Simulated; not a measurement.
Relaxation of the outer planes of the (001) surface of tetragonal CuAl2 in its 1x1 cell (cut with top plane 4 Al, bottom plane 4 Al), outermost plane spacing 1.22 Å in the ideal cut (one of several cuts of this face), with 4 Al a cell over the bulk's ratio.

All values below come from PBE (plane waves to 420 eV, PAW).

Slab: 28 atoms, Al20Cu8, 9.8 Å thick at the start (thin: gaps and levels are the slab's own); k 6x6x1, smearing 0.1 eV, dipole-corrected; all atoms relaxed; start symmetry kept, larger cells not searched; no spin, no spin-orbit, no U.

```csv
plane,atoms,bulk spacing to the next (Å),relaxed spacing (Å),change (%),rumpling (Å)
1,4 Al,1.221,0.985,-19.3,0.00
2,2 Cu,1.221,1.293,5.9,0.00
```
